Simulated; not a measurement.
Consider CaO in the rock salt structure (space group Fm-3m, No. 225).

```xyz
2
Lattice="0.0000 2.3835 2.3835 2.3835 0.0000 2.3835 2.3835 2.3835 0.0000" Properties=species:S:1:pos:R:3 pbc="T T T"
Ca     0.0000     0.0000     0.0000
O      2.3835     2.3835     2.3835
```

Cartesian axes are those of the cell as printed.

Levels (PAW): PBEsol (420 eV, no spin-orbit coupling); HSE06 (420 eV, without spin-orbit coupling).

Its gap is 3.54 eV with PBEsol and 5.31 eV with HSE06.

It is then changed as follows: biaxial strain +1.53 %, plane normal [110], relaxed out of plane (Cartesian); in-plane vectors clamped, the third vector and the atoms free.

With PBEsol the gap becomes 3.49 eV.

Question: If the HSE06 correction stayed the same, what would the HSE06 gap be, and what does the HSE06 run give?

Answer: A rigid correction of +1.77 eV gives 5.26 eV. The HSE06 run gives 5.25 eV, so the two effects roughly add.

A biaxial case was relaxed in a doubled cell and then solved in the primitive one. Single points use the geometry relaxed with PBEsol. HSE06 was sampled on its mesh, a few special points and the semilocal edge points, so its gap is an upper bound. No phonon test of stability was made. The base started in Cmce and relaxed to Fm-3m at this level.
